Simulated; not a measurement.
For ZnSnP₂ (model structure, started from the chalcopyrite type, I-42d, No. 122, 8 atoms in the cell), PBEsol (plane waves, PAW) gives:

```
Quantity                   Result
-------------------  ------------
lattice parameter a       5.621 Å
lattice parameter c      11.283 Å
bulk modulus B0          73.2 GPa
cohesive energy      3.42 eV/atom
band gap                  0.79 eV
```

### Question
What does r²SCAN (PAW) give for the same quantities?

### Answer

- lattice constant a: 5.651 Å (increases by 0.5 %)
- lattice parameter c: 11.327 Å (rises by 0.4 %)
- bulk modulus: 73.4 GPa (stays essentially unchanged)
- cohesive energy: 3.15 eV/atom (falls by 0.27 eV/atom)
- band gap: 1.24 eV (goes up by 0.45 eV)

Changes are worked out from the printed values.

Unless a cell is named, each level is at its own relaxed cell (PBEsol 22.28, r²SCAN 22.61 Å³/atom).

Levels without +SOC leave out spin–orbit coupling, which shifts energies and cells of such heavy elements.

Spin–orbit coupling is included only where a level's name says +SOC; with heavier elements it mostly lowers gaps and can invert bands. Density-functional gaps are differences of (generalised) Kohn–Sham levels.

Caveats: the bulk modulus is −V dP/dV from two relaxed cells at ±2 % in volume (PBEsol, r²SCAN). The program's density-functional and Hartree–Fock values are scalar-relativistic unless marked +SOC, with PAW data made under PBE.

A model structure was made by putting elements into a prototype or built by hand; it is no filed structure, need not be a known phase, and can be a saddle point held by its symmetry.
